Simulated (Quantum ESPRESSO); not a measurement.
## How far to go with shifted k-point meshes: ZnS (R3m, 2 atoms in the cell)

```
ZnS
1.0
    1.92229    -1.10983     3.13908
    0.00000     2.21967     3.13908
   -1.92229    -1.10983     3.13908
Zn S
1 1
Cartesian
  0.00000   0.00000   0.05000
  0.00000   0.00000   2.35431
```

Method of the run: PBE, GBRV 1.5 ultrasoft (PBE) pseudopotentials (plane waves; Quantum ESPRESSO).

Base settings: ecutwfc = 50 Ry; ecutrho = 250 Ry; occupations = smearing; smearing = fermi-dirac; degauss = 0.00147 Ry; potentials = {Zn: zn_pbe_v1.uspp.F.UPF, S: s_pbe_v1.4.uspp.F.UPF}; K_POINTS = automatic 6 6 6 0 0 0; conv_thr = 1e-10 Ry; mixing_beta = 0.7.

Only quantities that move along the ladder and can be compared are tabulated.

The count of work is k-points × plane waves × bands × iterations; it is no time. Core times come from one kind of shared machine, to one figure; runs under 30 s give none.

The starting cell has typed, rounded lattice constants, without a prior relaxation at this level. Its lattice was rescaled by up to half a per cent. One atom was moved a little off its site on purpose.

Steps (K_POINTS): automatic 2 2 2 1 1 1; automatic 3 3 3 1 1 1; automatic 4 4 4 1 1 1; automatic 5 5 5 1 1 1; automatic 6 6 6 1 1 1; automatic 7 7 7 1 1 1; automatic 8 8 8 1 1 1; automatic 10 10 10 1 1 1; automatic 12 12 12 1 1 1; automatic 15 15 15 1 1 1; automatic 18 18 18 1 1 1; automatic 23 23 23 1 1 1.

Q: What is the coarsest K_POINTS that holds the pressure within 0.2 GPa of the last step, with all finer ones?

A: automatic 3 3 3 1 1 1, at 0.0064 of the last step's count of work; the step before is off by 0.23 GPa.

Q: What is the coarsest K_POINTS that holds the forces within 0.005 eV/Å of the last step, with all finer ones?

A: automatic 6 6 6 1 1 1, at 0.030 of the last step's count of work and about 0.05 of the last step's time; the step before is off by 0.007 eV/Å.

Q: What is the coarsest K_POINTS that holds the free energy within 2 meV/atom of the last step, with all finer ones?

A: automatic 3 3 3 1 1 1, at 0.0064 of the last step's count of work; the step before is off by 10 meV/atom.

```tsv
K_POINTS	free energy less the last step's (meV/atom)	pressure (GPa)	largest difference of a force vector from the last step's (eV/Å)	count of work / last	core time / last (rough)
automatic 2 2 2 1 1 1	10.21	0.38	0.492	0.0019	–
automatic 3 3 3 1 1 1	-1.13	0.16	0.097	0.0064	–
automatic 4 4 4 1 1 1	-0.56	0.13	0.025	0.0086	–
automatic 5 5 5 1 1 1	-0.16	0.14	0.007	0.020	–
automatic 6 6 6 1 1 1	-0.06	0.15	0.002	0.030	0.05
automatic 7 7 7 1 1 1	-0.02	0.15	0.001	0.047	0.08
automatic 8 8 8 1 1 1	0.00	0.14	0.000	0.052	0.05
automatic 10 10 10 1 1 1	0.00	0.14	0.000	0.12	0.10
automatic 12 12 12 1 1 1	0.00	0.15	0.000	0.20	0.1
automatic 15 15 15 1 1 1	0.00	0.14	0.000	0.30	0.3
automatic 18 18 18 1 1 1	0.00	0.13	0.000	0.49	0.6
automatic 23 23 23 1 1 1	0.00	0.14	0.000	1.0	1
```
